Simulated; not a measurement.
Si vacancy + N on the C site + N on the C site (V_Si+N_C+N_C) in 3C silicon carbide (the name describes the start): one set of geometries, relaxed with PBE, evaluated (PAW, plane waves to 420 eV, 500 eV under r2SCAN) with PBE, r2SCAN.

Set-up: 64-site cell; 2×2×2 shifted k-points; start: the Si site; C 1.90 Å away; C 1.90 Å away; charged states image-corrected; energies good to tenths of an eV; relaxed from one start, so a lower configuration may exist; flagged in the runs: a doubtful potential alignment, a strain field that reaches the edge of the cell.

| quantity | PBE | r2SCAN |
|---|---|---|
| host gap (eV) | 1.37 | (withheld) |
| ε(0/−1) above the VBM (eV) | 1.07 | (withheld) |
| neutral formation energy against graphite, N2 molecule in a box, silicon (eV) | 1.69 | (withheld) |
| largest moment on one atom at charge 0 (μB) | 0.35 | (withheld) |
| largest moment on one atom at charge −1 (μB) | 0.21 | (withheld) |

Problem. Given the lower rungs, what does r2SCAN give?

Solution. 
- host gap (eV), r2SCAN: 1.72
- ε(0/−1) above the VBM (eV), r2SCAN: 1.41
- neutral formation energy against graphite, N2 molecule in a box, silicon (eV), r2SCAN: 1.42
- largest moment on one atom at charge 0 (μB), r2SCAN: 0.40
- largest moment on one atom at charge −1 (μB), r2SCAN: 0.23

The program is a first-principles code.
